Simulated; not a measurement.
Mg vacancy + N interstitial in rock-salt MgO (the name describes the start): one set of geometries, relaxed with PBE, evaluated (PAW, plane waves to 420 eV, 500 eV under r2SCAN) with PBE, r2SCAN.

Set-up: 64-site cell; 2×2×2 shifted k-points; start: the Mg site; off centre in the vacancy; charged states image-corrected; not converged in cell size; relaxed from one start, so a lower configuration may exist; flagged in the runs: a strain field that reaches the edge of the cell.

| quantity | PBE | r2SCAN |
|---|---|---|
| host gap (eV) | 4.46 | 5.34 |
| ε(+1/0) above the VBM (eV) | 1.44 | not settled |
| ε(0/−1) above the VBM (eV) | 1.90 | 1.90 |
| neutral formation energy against hcp Mg, N2 molecule in a box (eV) | 10.18 | 10.70 |
| largest moment on one atom at charge 0 (μB) | 0.44 | 0.48 |
| largest moment on one atom at charge −1 (μB) | 0.64 | 0.69 |

PBE narrows the gap by 0.88 eV against r2SCAN, the highest level run, and leaves the (0/−1) level at the same height above the valence-band maximum (from the rounded values).

The program is an electronic-structure code.
